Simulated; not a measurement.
Defect migration in InPd (Pm-3m): In vacancy, neutral cell. The step: one In atom jumps into the vacancy from a nearby In site; the atom moves 3.00 Å along (-0.91, 0.00, 0.00) of the unit cell; the moving atom starts with neighbours 3 In at 3.31, In at 3.31; 4 Pd at 2.82, 4 Pd at 2.91 Å and ends with 4 In at 3.31; 4 Pd at 2.82, 4 Pd at 2.91 Å. A PBE band (plane-wave PAW, a 2×2×3 k-point mesh shifted by half a step, 36 host sites, 22 SCF runs with any check of the saddle's order, static, no finite-size correction) gives a forward barrier of 0.51 eV. The saddle point's order was not checked, and it lies on a symmetry element of the cell, where a band can be held. Forms of the defect that were not tried may lie lower. The start lies 0.30 eV above the lowest site run (PBE).

Single points at the band's start and saddle point can refine it. Rough cost of one point, in units of the band's mean SCF on the same machine:

| Level | Cost of one point |
|---|---|
| PBE, a 3×3×4 k-point mesh shifted by half a step | about 2 |
| r2SCAN at 500 eV, a 2×2×3 k-point mesh shifted by half a step | under 2 |

Q: Which of these move the barrier by more than 0.1 eV, and how far does each move it?

A: Not one does. PBE, a 3×3×4 k-point mesh shifted by half a step: -0.06 eV; r2SCAN at 500 eV, a 2×2×3 k-point mesh shifted by half a step: -0.08 eV. Each functional is compared with PBE at the same k-points.

The program is a quantum-chemistry and plane-wave code.
